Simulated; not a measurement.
We consider ZrO₂ (Pca2₁, No. 29), described by r²SCAN+SOC (PAW).

Numerical settings: plane-wave cutoff 560 eV, 6×6×6 k mesh, Fermi–Dirac smearing 0.01 eV, PAW data made under PBE.

Cell (relaxed with PBEsol):

```
ZrO2
1.0
    5.25653     0.00000     0.00000
    0.00000     5.05020     0.00000
    0.00000     0.00000     5.07050
Zr O
4 8
Direct
  0.03130   0.73282   0.74732
  0.96870   0.26718   0.24732
  0.46870   0.73282   0.24732
  0.53130   0.26718   0.74732
  0.23193   0.46189   0.49999
  0.76807   0.53811   0.99999
  0.26807   0.46189   0.99999
  0.73193   0.53811   0.49999
  0.36711   0.93002   0.60869
  0.63289   0.06998   0.10869
  0.13289   0.93002   0.10869
  0.86711   0.06998   0.60869
```

Problem. What does this level give for the band gap and Γ–Γ gap?

Solution. 
* **band gap**: 4.45 eV (on the SCF k mesh)
* **Γ–Γ gap**: 4.97 eV

Note: cell and atoms aren't relaxed at this level (largest force component 0.05 eV/Å, pressure 3.5 GPa).

The result took roughly 11 core-minutes.
